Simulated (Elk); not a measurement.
## How far to go with the basis cutoff: SnTe (I4mm, 2 atoms in the cell)

```
CELL_PARAMETERS angstrom
      0.00000     3.14420     3.14420
      3.14420     0.00000     3.14420
      3.14420     3.14420     0.00000
ATOMIC_POSITIONS crystal
  Sn 0.00795 0.00795 0.99205
  Te 0.50000 0.50000 0.50000
```

Method of the run: PBEsol, all-electron FP-LAPW, Elk's shipped species files, APW+lo basis with extra local orbitals run with Elk 10.2.4.

Base settings: xctype = 22; rgkmax = 8; stype = 3; swidth = 0.000367493 Ha; ngridk = 3 3 3; gmaxvr = 14 1/bohr; nxlo = 2; lorbcnd = true; lmaxi = 3.

The second cell is the first with its lattice scaled by 0.98.

The mesh stays at the base's, so the ladder's end is converged at best in this setting alone. The 3 × 3 × 3 mesh holds Γ but misses the L points, near which SnTe has its narrow gap, so the gap on the mesh is far wider than the true gap of the bands and only shows how it moves with the cutoff.

Only quantities that move along the ladder and can be compared are tabulated.

Core times come from one kind of shared machine, to one figure; runs under 30 s give none.

The starting cell has typed, rounded lattice constants, without a prior relaxation at this level. Its lattice was rescaled by up to half a per cent. One atom was moved a little off its site on purpose. Spin-orbit coupling is off. Values depend on the basis (sphere radii, cutoffs, local orbitals), which need not be converged.

| rgkmax | free energy less the last step's (meV/atom) | energy of the compressed cell less the first (meV/atom) | gap on the mesh (eV) | core time / last (rough) |
|---|---|---|---|---|
| 4.73 | 2659.22 | 6.26 | 1.549 | – |
| 5.06 | 1878.48 | -74.58 | 1.571 | – |
| 5.37 | 1392.81 | 12.51 | 1.548 | – |
| 5.66 | 1032.73 | 26.30 | 1.544 | – |
| 5.93 | 807.69 | -0.48 | 1.546 | – |
| 6.2 | 546.75 | 49.83 | 1.541 | – |
| 6.69 | 316.99 | 5.12 | 1.543 | – |
| 7.16 | 177.21 | 24.29 | 1.546 | – |
| 7.59 | 106.53 | 14.19 | 1.547 | – |
| 8 | 57.52 | 22.88 | 1.548 | – |
| 8.39 | 35.28 | 19.97 | 1.548 | – |
| 8.76 | 19.21 | 21.91 | 1.549 | – |
| 9.3 | 9.25 | 19.98 | 1.549 | – |
| 9.8 | 4.53 | 20.30 | 1.550 | 0.3 |
| 10.58 | 1.21 | 20.56 | 1.550 | 0.4 |
| 11.31 | 0.33 | 20.47 | 1.550 | 0.5 |
| 12.39 | 0.00 | 20.46 | 1.550 | 1 |

Coarsest rgkmax that holds the energy of the compressed cell less the first within 1 meV/atom of the last step, with all finer ones: 9.3; the step before is off by 1.4 meV/atom.

Coarsest rgkmax that holds the free energy within 2 meV/atom of the last step, with all finer ones: 10.58, at about 0.4 of the last step's time; the step before is off by 4.5 meV/atom.

Coarsest rgkmax that holds the gap on the mesh within 0.01 eV of the last step, with all finer ones: 5.37; the step before is off by 0.021 eV.

The energy difference between the two cells stays within 1 meV/atom of the last step's from 9.3 on, the total only from 11.31 on: much of the error is common to both cells and cancels.
